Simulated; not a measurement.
**Worked example: self-consistent single point of SiO2 (P4_2/mnm, 6 atoms in the cell) in the unnamed code**

Method of the run: PBE0, default PAW files made with PBE (plane waves; the unnamed code).

This input was run:

Unnamed-code input:
```yaml
# SiO2
crystal:
  lattice:
    - [4.26999900, 0.00000000, 0.00000000]
    - [0.00000000, 4.26999900, 0.00000000]
    - [0.00000000, 0.00000000, 2.71692300]
  atoms:
    - { symbol: Si, position_ang: [2.13499950, 2.13499950, 1.35846150] }
    - { symbol: Si, position_ang: [0.00000000, 0.00000000, 0.00000000] }
    - { symbol: O, position_ang: [2.95979251, 2.95979251, 0.00000000] }
    - { symbol: O, position_ang: [1.31020649, 1.31020649, 0.00000000] }
    - { symbol: O, position_ang: [3.44520599, 0.82479301, 1.35846150] }
    - { symbol: O, position_ang: [0.82479301, 3.44520599, 1.35846150] }
basis:
  ecutwfc: 30.9 Ry
kpoints:
  mp_grid: { grid: [5, 5, 8] }
hamiltonian:
  xc: pbe0
  pseudopotentials: { kind: paw }
scf:
  occupations: { method: fixed }
output:
  forces: true
  eigenvalues: true
  stress: true
```

Log, with long lists cut:

```
WARN output.stress: scf.convergence.dr2_threshold = 1e-7 eV (the SCF's general default) is looser than the 6e-10 eV advised for a printed stress (1e-10 eV for …
WARN output.stress: scf.exx.energy_threshold = 1e-6 eV is looser than the 6e-8 eV advised for a stress under a hybrid functional (1e-8 eV for each atom of the …
WARN dft: RAYON_NUM_THREADS=1 ignored (pool sized by the plan → 1); use --threads N
Pseudopotentials: kind: paw
Pseudopotential: Si, paw, valence charge 4
Pseudopotential: O, paw, valence charge 6
davidson cushion auto → on  (no smearing: the cushion is to keep the highest requested band from converging to the state above it …
Crystal: 6 atoms, lattice volume = 49.537 Å³
Basis set: ecut = 420.4159175005146 eV, 977 PW (Γ), exchange–correlation on 60×60×40 points (8 copies of the dense FFT grid, shifted against one another)
Bands: 22, of which v1, the nominal top of the filled ones, is band 16 counted from 1 (15 counted from 0)
Symmetry: 16 space group operations
Space group: P42/mnm (ITA 136), of the structure as read, at distance tolerance 3.7e-5 Å
k-points: 30 of 200
PAW frozen core: Si, regenerated for the run's functional, and the local potential with it
PAW frozen core: O, regenerated for the run's functional, and the local potential with it
Initial density: superposition of atomic densities (neutral atoms: chi_scale 0, normalization atom), corrected by the library's trained network
Initial wavefunctions: pseudopotential atomic-orbital guess
Eigensolver: davidson
Functional: x = pbe(κ = 0.804, μ = 0.2195149727645171), c = pbe(β = 0.06672455060314922), warm-up for x = 0.75 pbe(κ = 0.804, μ = 0.2195149727645171) + 0.25 exact, c = pbe(β = 0.06672455060314922)
   [... inner SCF lines left out ...]
SCF 1 stopped early in 2 iterations: F = -3547.002703 eV  dr2 = 2.02e-4
Functional: x = 0.75 pbe(κ = 0.804, μ = 0.2195149727645171) + 0.25 exact, c = pbe(β = 0.06672455060314922)
Exchange kernel: α = 0.2500, full range, Wigner–Seitz truncation, v(0) = 15808.9482 eV·Å³, q-mesh 5×5×8, nearest image of the exchange supercell L = 21.35 Å, …
SCF 2 stopped early in 6 iterations: F = -3548.364177 eV  dr2 = 1.79e-6
hybrid outer 1: dexx = +1.486e-2 eV, tail = 2.20e-5 eV
Exchange kernel: α = 0.2500, full range, Wigner–Seitz truncation, v(0) = 15808.9482 eV·Å³, q-mesh 5×5×8, nearest image of the exchange supercell L = 21.35 Å, …
SCF 3 converged in 3 iterations: F = -3548.364257 eV  dr2 = 4.20e-9
hybrid outer 2: dexx = +3.220e-7 eV, tail = 1.55e-8 eV, Δε = 2.65e-3 eV (about 8.29e-5 eV left of the loop's levels), ΔF = 1.57e-3 eV/Å (tail 2.44e-4)
the search or the solves at the SCF's close seem to have found levels that the self-consistency loop had missed (the run counts 2) …
hybrid SCF converged: 2 outer / 9 inner (+2 warm-up), last move |dexx| = 3.22e-7 eV, tail = 1.55e-8 eV
Stability not checked (fock_operator)
Free energy (F): -3548.364257 eV
Frozen-core exchange: fock
Harris-Foulkes:  -3548.364257 eV  (|F-HF|=1.59e-9)
Internal energy: -3548.364257 eV  (E = F + TS)
E sigma→0 (E₀):  -3548.364257 eV
Fermi energy:    7.824084 eV
--- Per-component energies (eV) ---
  E_band       = -27.932015
  E_kinetic    = 809.570546
  E_local      = -1259.475679  (includes V_loc(G=0)·N_el)
  E_nonlocal   = 228.895227
  E_hartree    = 447.449073
  E_xc         = -316.874515
  E_vxc        = -368.884075  (∫ρ·V_xc dr)
  E_exx        = -105.141749  (= α·E_x^exact, valence–valence)
  E_paw        = -1649.717868  (= ΣΔE_a)
  E_vpaw       = -122.661886  (= ΣTr[D̂ρ^β])
  E_aug_tail   = 0.010153  (compensation charges beyond the density's cutoff)
  E_ewald      = -1702.864965
  E_core_change = -0.214479  (= ΣΔE_core)
  E_smearing   = -0.000000  (= −TS)
  E_closure    = -0.000001  (closes the sum)
  Σ components = -3548.364257   (vs F -3548.364257, Δ=0.00e0)
--- Forces (eV/Å), atoms counted from 1 ---
  atom   1  Si    -0.00000000    -0.00000000     0.00000000
  atom   2  Si    -0.00000000     0.00000000     0.00000000
  atom   3  O     -0.24080205    -0.24080205     0.00000000
  atom   4  O      0.24080205     0.24080205     0.00000000
  atom   5  O      0.24080205    -0.24080205     0.00000000
  atom   6  O     -0.24080205     0.24080205     0.00000000
  max |Σ_I F_I| component: 5.55e-17 eV/Å
--- Stress (GPa, compression-positive) ---
      -17.156108       0.000000       0.000000
        0.000000     -17.156108       0.000000
        0.000000       0.000000     -21.826014
  P = ⅓ Tr σ = -18.7127 GPa (-187.127 kbar)
  The stress holds the Pulay correction. Without it, at fixed plane waves, as pw.x and ABINIT print it: P = -19.4215 GPa
--- Band table (eV; the first three rows and the last of 30) ---
  k-point 0: bands = ["-15.7285", "-12.2416", "-12.2416", "-12.0320", "-3.1339", "1.5211", "1.5211", "1.7233", "2.6188", "2.9783", "4.9576", "4.9576", "5.4783", "7.0578", "7.0578", "7.8241", "15.2165", "17.0965", "18.7512", "18.7512", "21.6008", "22.1500"]
  k-point 1: bands = ["-15.5233", "-12.1403", "-12.1403", "-12.0118", "-3.0482", "1.7046", "1.7046", "1.9528", "2.0620", "2.6699", "4.2521", "4.2521", "4.7062", "6.9073", "6.9073", "7.6441", "16.0213", "18.1773", "19.6635", "19.6635", "20.7793", "23.0706"]
  k-point 2: bands = ["-14.9370", "-12.0502", "-11.8813", "-11.8813", "-2.8537", "1.1964", "1.4708", "2.2197", "2.2197", "2.6178", "2.8128", "2.8128", "3.5066", "6.4247", "6.4247", "7.0740", "17.3687", "20.1661", "20.4954", "21.5849", "21.5849", "24.2350"]
  k-point 29: bands = ["-12.8530", "-12.8225", "-11.7057", "-11.6562", "-2.8903", "-2.6787", "-0.0992", "-0.0290", "2.1901", "3.3179", "3.5785", "4.5624", "5.8679", "5.9453", "6.1606", "6.3619", "17.3797", "17.4348", "21.2554", "21.4594", "22.1830", "22.4350"]…
```

The run converged, with 11 iterations in all over 3 SCF loops.

The starting cell comes from a database of computed structures (which also holds hypothetical and non-ambient phases and stackings), without a prior relaxation at this level. Its lattice was rescaled by a random factor within 2.5 % of one. With a pressure of about -19 GPa the cell is away from its equilibrium volume at this level. The unnamed code's pressure includes its estimate of the finite-basis (Pulay) stress. Without the estimate this run gives -19.42 GPa.

Cost on one core of a shared machine: roughly 70 s.
